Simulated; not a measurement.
An input for La 12R (hcch) (a stacking that need not occur in nature):

Input:
```yaml
crystal:
  lattice:
    - [3.755605312, -0.000000029, 0.000000005]
    - [-1.877802631, 3.252326602, -0.000040284]
    - [0.0, 2.16806585, 12.208108831]
  atoms:
    - { symbol: La, position: [-0.000195117, -0.000390234, 0.000745764] }
    - { symbol: La, position: [0.582541588, 1.165083177, 0.252107751] }
    - { symbol: La, position: [0.167458412, 0.334916823, 0.497892249] }
    - { symbol: La, position: [-0.249804883, -0.499609766, 0.749254236] }
basis:
  ecutwfc: 420
  ecutrho_ratio: 4
  xc_grid: 2
kpoints:
  mp_grid: { grid: [21, 21, 6] }
hamiltonian:
  xc: pbe
  dispersion: none
  pseudopotentials: { kind: paw }
scf:
  n_extra_bands: 15
  occupations: { method: fermi_dirac, width: 0.05 }
output:
  forces: true
  stress: true
relax:
  f_tol: 0.01
  max_steps: 60
  cell: { stress_tol: 0.03 }
```

Method: PBE (plane waves to 420 eV, PAW). No spin–orbit coupling. Its k-point mesh 21×21×6, Fermi–Dirac width 0.05 eV.

Write the closing report of this run, without the band table and long remarks, to eight decimals at most.


```
SCF converged after 5 iterations
Free energy (F): -25000.370268 eV
Harris-Foulkes:  -25000.370268 eV  (|F-HF|=3.64e-12)
Internal energy: -25000.303782 eV  (E = F + TS)
E sigma→0 (E₀):  -25000.337025 eV
Entropy (-TS):   -0.066486 eV (-16.622 meV/atom)
Fermi energy:    10.966474 eV
--- Per-component energies (eV) ---
  E_band       = -183.479843
  E_kinetic    = 771.387850
  E_local      = -1342.662418  (includes V_loc(G=0)·N_el)
  E_nonlocal   = 378.403442
  E_hartree    = 424.990811
  E_xc         = -556.831975
  E_vxc        = -589.638116  (∫ρ·V_xc dr)
  E_paw        = -21663.165789  (= ΣΔE_a)
  E_vpaw       = -250.952213  (= ΣTr[D̂ρ^β])
  E_aug_tail   = -0.000001  (compensation charges beyond the density's cutoff)
  E_ewald      = -3012.425701
  E_smearing   = -0.066486  (= −TS)
  E_closure    = 0.000000  (closes the sum)
  Σ components = -25000.370268   (vs F -25000.370268, Δ=0.00e0)
--- Forces (eV/Å), atoms counted from 1 ---
  atom   1  La     0.00000000     0.00013800    -0.00765037
  atom   2  La    0.00000000    -0.00016602     0.00267978
  atom   3  La     0.00000000     0.00016602    -0.00267978
  atom   4  La    0.00000000    -0.00013800     0.00765037
  max |Σ_I F_I| component: 0.00e0 eV/Å
--- Stress (GPa, compression-positive) ---
        0.008417      0.000000       0.000000
       0.000000       0.008184      -0.000665
        0.000000      -0.000665      -0.012269
  P = ⅓ Tr σ = 0.0014 GPa (0.014 kbar)
--- Relaxed structure (1 steps of the walk, 1 accepted, 1 SCFs on fresh bases) ---
  F+E_penalty+E_count = -25000.37026761 eV   max|allowed force component| = 7.650e-3 eV/Å   (the final SCF, on the basis selected at the relaxed cell)
  cell:  # Å, volume = 149.1157 Å³
    - [3.75560531, -2.89342709e-8, 5.06341504e-9]
    - [-1.87780263, 3.25232660, -4.02840317e-5]
    - [0.0, 2.16806585, 12.20810883]
  atoms:
    - { symbol: La, position: [-0.00019512, -0.00039023, 0.00074576] }
    - { symbol: La, position: [0.58254159, 1.16508318, 0.25210775] }
    - { symbol: La, position: [0.16745841, 0.33491682, 0.49789225] }
    - { symbol: La, position: [-0.24980488, -0.49960977, 0.74925424] }
```

Cost: roughly 7 core-minutes.
